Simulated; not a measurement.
Consider HgS in the zinc blende structure (space group F-43m, No. 216; a = 5.812 Å).

Structures relaxed with LDA, PAW, 420 eV (without spin-orbit coupling).

Base:

Simulated powder pattern, Mo Kα, λ = 0.71073 Å (kinematic, ideal powder, no thermal factors, no anomalous dispersion; the 10 strongest lines at most, above 2 %, up to 2θ = 40°):

| 2θ (°) | I/Imax (%) | hkl |
|---|---|---|
| 12.16 | 100 | (111) |
| 14.05 | 36 | (200) |
| 19.92 | 57 | (220) |
| 23.40 | 56 | (311) |
| 24.46 | 12 | (222) |
| 28.31 | 10 | (400) |
| 30.91 | 25 | (331) |
| 31.74 | 16 | (420) |
| 34.86 | 22 | (422) |
| 37.05 | 19 | (333) |

After one change:

Simulated powder pattern, Mo Kα, λ = 0.71073 Å (kinematic, ideal powder, no thermal factors, no anomalous dispersion; the 10 strongest lines at most, above 2 %, up to 2θ = 40°):

```tsv
2θ (°)	I/Imax (%)
11.80	100
13.64	35
19.33	57
22.71	57
23.73	12
27.47	11
29.99	25
30.79	17
33.81	23
35.93	19
```

Task: Which change produced these results?
A. isotropic strain −3.00 %
B. isotropic strain +3.00 %
C. isotropic strain +2.00 %
D. isotropic strain +2.50 %

Result: B, isotropic strain +3.00 %. Its volume per atom is 26.82 Å³ against 24.54 Å³, and its space group is F-43m (No. 216).

No phonon test of stability was made. The final runs are not spin-polarised.
